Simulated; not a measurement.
CoGe: pressure series

Start from CoGe (space group P2_13, No. 198; a = 4.568 Å; non-magnetic; a cell from a computed database, its experimental status unchecked).

Cell and atoms are relaxed at each pressure.

Calculations: DFT with PBEsol, PAW potentials and a 420 eV plane-wave cutoff, without spin-orbit coupling, earlier PAW set.

Notes on the quantities. enthalpy: H = E + PV relative to the base's energy.

```
change                density  shortest interatomic distance       enthalpy
----------------  -----------  -----------------------------  -------------
base               9.17 g/cm³                        2.359 Å              –
pressure −2 GPa    9.07 g/cm³                        2.363 Å  -0.15 eV/atom
pressure −1 GPa    9.12 g/cm³                        2.363 Å  -0.07 eV/atom
pressure 3 GPa     9.31 g/cm³                        2.354 Å  +0.22 eV/atom
pressure 7 GPa              ?                              ?  +0.51 eV/atom
pressure 15 GPa    9.81 g/cm³                        2.330 Å  +1.08 eV/atom
pressure 30 GPa   10.32 g/cm³                        2.301 Å  +2.09 eV/atom
pressure 50 GPa   10.89 g/cm³                        2.266 Å  +3.38 eV/atom
pressure 75 GPa   11.49 g/cm³                        2.230 Å  +4.90 eV/atom
pressure 100 GPa  12.02 g/cm³                        2.199 Å  +6.35 eV/atom
```

Q: Fill in the withheld entries from the trend.

A: 
- pressure 7 GPa, density: 9.49 g/cm³
- pressure 7 GPa, shortest interatomic distance: 2.347 Å

Load acts through the strain it causes; cell and atoms are relaxed under it. No phonon test of stability was made. Competing high-pressure phases were not computed. Starting moments died away, wholly or in part, for the base; another magnetic solution may exist. All final runs are without spin polarisation.
